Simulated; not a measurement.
The parent structure is MgTe in the zinc blende structure (space group F-43m, No. 216; a = 6.4384 Å).

The other end (x = 1) is MgSe in the zinc blende structure (space group F-43m, No. 216; a model cell, its experimental status unchecked): 26.16 Å³/atom, gap 2.52 eV; this end may not be an ambient phase.

The values are results of PBEsol (PAW, spin-orbit coupling left out), earlier PAW set, not measurements.

For the base:

| Item | Value |
|---|---|
| Band gap | 2.35 eV |
| Gap character | direct at Γ |
| Valence-band top at Γ | 0.00, 0.00, 0.00 eV |

Modification: a fraction x = 0.5 of the Te sites is given to Se, ordered in a cell of 8 atoms (starting symmetry I-42d) and fully relaxed.

Tabulated Pauling electronegativity and covalent radius: Te 2.10, 1.38 Å; Se 2.55, 1.20 Å.

Starting cell:

```xyz
8
Lattice="0.0000 -6.1978 0.0000 0.0000 0.0000 -6.1978 6.1978 3.0989 3.0989" Properties=species:S:1:pos:R:3 pbc="T T T"
Mg     0.0000     0.0000     0.0000
Mg     6.1978     0.0000     0.0000
Mg     3.0989    -3.0989     0.0000
Mg     3.0989     0.0000    -3.0989
Se     1.5494    -4.6483    -4.6483
Te     1.5494    -1.5494    -1.5494
Se     4.6483    -1.5494     1.5494
Te     4.6483     1.5494    -1.5494
```

**Question.** Estimate the effect on the mean first-shell distances.

**Answer.** The mean first-shell distances amounts to Te–Mg 2.777 Å (end compound 2.788 Å), Se–Mg 2.584 Å (end compound 2.571 Å).

**Question.** How does this affect the band gap?

**Answer.** The band gap falls by 0.09 eV (2.35 eV → 2.26 eV).

**Question.** Predict the new gap character.

**Answer.** The gap character (in this cell's own zone, which can be folded) remains direct at Γ.

**Question.** What does the calculation give for the valence-band top at Γ after the change?

**Answer.** The valence-band top at Γ (three highest levels, from the VBM) goes from 0.00, 0.00, 0.00 eV to 0.00, -0.11, -0.11 eV.

Each cell is one ordered arrangement of few atoms, which overstates ordering effects compared with a random alloy. With Te present, leaving out spin-orbit coupling can change the band edges. Stability against distortions was not tested. This is not the structure that MgSe has at room temperature and ambient pressure. k-point labels follow each cell's own Brillouin zone.
